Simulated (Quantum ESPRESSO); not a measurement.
How a calculation on ZrO2 (P2_1/c, 12 atoms in the cell) responds to its settings

```cif
data_O8Zr4
_chemical_formula_sum 'Zr4 O8'
_space_group_name_H-M_alt 'P21/c'
_space_group_IT_number 14
_space_group_name_Hall '-P 2ybc'
_cell_length_a 5.15399
_cell_length_b 5.22811
_cell_length_c 5.32970
_cell_angle_alpha 90.000
_cell_angle_beta 99.437
_cell_angle_gamma 90.000
loop_
_atom_site_label
_atom_site_type_symbol
_atom_site_symmetry_multiplicity
_atom_site_Wyckoff_symbol
_atom_site_fract_x
_atom_site_fract_y
_atom_site_fract_z
_atom_site_occupancy
Zr1 Zr 4 e 0.27631 0.04215 0.20960 1
O1 O 4 e 0.06921 0.33371 0.34383 1
O2 O 4 e 0.55070 0.25742 0.02140 1
```

Base run A: PBEsol, GBRV 1.5 ultrasoft (PBESOL) pseudopotentials in Quantum ESPRESSO 7.5, self-consistent single point.

Its settings: ecutwfc = 40 Ry; ecutrho = 320 Ry; occupations = fixed; potentials = {Zr: zr_pbesol_v1.uspp.F.UPF, O: o_pbesol_v1.2.uspp.F.UPF}; K_POINTS = automatic 3 3 3 1 1 1; nbnd = 52; conv_thr = 1e-11 Ry; mixing_beta = 0.4.

The starting cell comes from a database of computed structures (which also holds hypothetical and non-ambient phases and stackings), without a prior relaxation at this level. In the base run, with a pressure of about -3 GPa the cell is away from its equilibrium volume at this level. The shifted mesh does not hold Γ, so a gap read on it misses any band edge there.

ΔF is the free energy per atom less that of run A. 

```tsv
run	change	ΔF (meV/atom)	pressure (GPa)	largest force (eV/Å)	gap on the mesh (eV)	iterations
A	base	0.00	-3.15	0.080	3.885	15
B	diagonalization: default → cg	0.00	-3.15	0.080	3.885	14
C	diagonalization: default → paro	0.00	-3.15	0.080	3.885	12
D	diagonalization: default → rmm-davidson	0.00	-3.15	0.080	3.885	17
E	diagonalization: default → rmm-paro	0.00	-3.15	0.080	3.885	17
F	diago_david_ndim: default → 3	0.00	-3.15	0.080	3.885	13
G	diago_david_ndim: default → 4	0.00	-3.15	0.080	3.885	13
H	diago_full_acc: default → true	0.00	-3.15	0.080	3.885	16
```

Runs B, C, D, E, F, G, H ended on the same solution as A (within 1 meV/atom). The fewest iterations to that state were 12 (C); the most were 17.
